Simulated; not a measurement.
Base system: BN in the h-BN type structure (space group P6_3/mmc, No. 194).

```yaml
crystal:
  lattice:
    - [2.50046, 0.00000, 0.00000]
    - [-1.25023, 2.16546, 0.00000]
    - [0.00000, 0.00000, 6.41170]
  atoms:
    - { symbol: B, position: [0.33333, 0.66667, 0.25000] }
    - { symbol: B, position: [0.66667, 0.33333, 0.75000] }
    - { symbol: N, position: [0.33333, 0.66667, 0.75000] }
    - { symbol: N, position: [0.66667, 0.33333, 0.25000] }
```

Levels (PAW): PBEsol-D3(BJ) (420 eV, no SOC); HSE06 (420 eV, spin-orbit coupling left out).

Its gap is 4.08 eV with PBEsol-D3(BJ) and 5.49 eV with HSE06.

Perturbation: a hydrostatic pressure of 60 GPa.

With PBEsol-D3(BJ) the gap becomes 3.49 eV.

**Question.** If the HSE06 correction stayed the same, what would the HSE06 gap be, and what does the HSE06 run give?

**Answer.** A rigid correction of +1.41 eV gives 4.90 eV. The HSE06 run gives 4.92 eV, so the two effects add to within 0.03 eV.

Higher levels are single points at the geometry relaxed with the first level. The hybrid gap comes from the SCF mesh plus the semilocal run's edge points and a few special points and is an upper bound. Relaxations can't break the symmetry they start with, and stability was not tested. The cell may lie outside the range where this phase exists.
